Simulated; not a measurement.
ZnGeP2: response to strain

Take ZnGeP2 in the chalcopyrite structure (space group I-42d, No. 122) as the base.

Space group I-42d (No. 122); a = b = 5.4999 Å, c = 10.8447 Å, α = β = γ = 90.00°

```json
[
 {"atom": "Zn", "site": "4a", "symmetry": "-4..", "x": "0.0000", "y": "0.0000", "z": "0.0000"},
 {"atom": "Ge", "site": "4b", "symmetry": "-4..", "x": "0.0000", "y": "0.0000", "z": "0.5000"},
 {"atom": "P", "site": "8d", "symmetry": ".2.", "x": "0.2534", "y": "0.2500", "z": "0.1250"}
]
```
(The calculation used a cell of 8 atoms; values per cell refer to that cell.)

Strains are applied to the cell and any free atomic positions relax.

Level of theory: PBE, no spin-orbit coupling.

Notes on the quantities. band gap: an upper bound: an edge found on the path is not a true extremum; the base alone; pressure: mean of the normal stresses, compression positive.

| variant | shortest interatomic distance | band gap | pressure |
|---|---|---|---|
| base | 2.360 Å | 1.14 eV | 0.00 GPa |
| isotropic strain +0.75 % | 2.376 Å | 1.02 eV | ___ |
| isotropic strain +1.50 % | 2.391 Å | 0.88 eV | ___ |
| isotropic strain +2.25 % | 2.407 Å | 0.73 eV | ___ |
| isotropic strain +3.00 % | 2.423 Å | 0.60 eV | ___ |

Question: Estimate the withheld pressures from the strains. The table doesn't fix their scale, so assume a bulk modulus typical of such a semiconductor, and let it soften as the cell expands.

Answer (as calculated; an estimate will differ somewhat): 
- isotropic strain +0.75 %, pressure: -1.58 GPa
- isotropic strain +1.50 %, pressure: -2.99 GPa
- isotropic strain +2.25 %, pressure: -4.25 GPa
- isotropic strain +3.00 %, pressure: -5.37 GPa

Whether these cells are dynamically stable was not tested.
